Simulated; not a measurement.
What tensor shear ε_yz = −3.91 % does to ZrO2

Base system: ZrO$_{2}$ (space group P4_2/nmc, No. 137; a = 3.621 Å, c = 5.284 Å). Axes: x, y, z lie along a, b, c of the conventional cell.

Now apply this change: a pure shear with ε_yz = ε_zy = -0.0391; the atoms relax in the strained cell.

Level of theory: DFT with PBE, PAW potentials and a 420 eV plane-wave cutoff, scalar-relativistic without spin-orbit coupling, earlier PAW set. Γ-centred 9×9×6 mesh, Fermi–Dirac width 0.05 eV.

The volume per atom hardly moves (11.55 Å³ against 11.53 Å³) and the space group goes from P4_2/nmc (No. 137) to P2_1/m (No. 11). The shortest interatomic distance decreases by 0.026 Å (2.077 Å → 2.051 Å) and the energy rises by 2.0 meV/atom. The pressure (mean of the normal stresses, compression positive) goes from zero to 2.12 GPa and the band gap grows by 0.07 eV, from 4.04 eV to 4.11 eV (an upper bound: an edge found on the path is not a true extremum; the changed cell). The largest internal atomic displacement is 0.114 Å and the stress (xx, yy, zz, yz, xz, xy; compression positive) amounts to (0.46, 3.48, 2.42, 0.59, 0.00, 0.00) GPa.

Stability against distortions was not tested. This is not the structure that ZrO2 has at room temperature and ambient pressure.
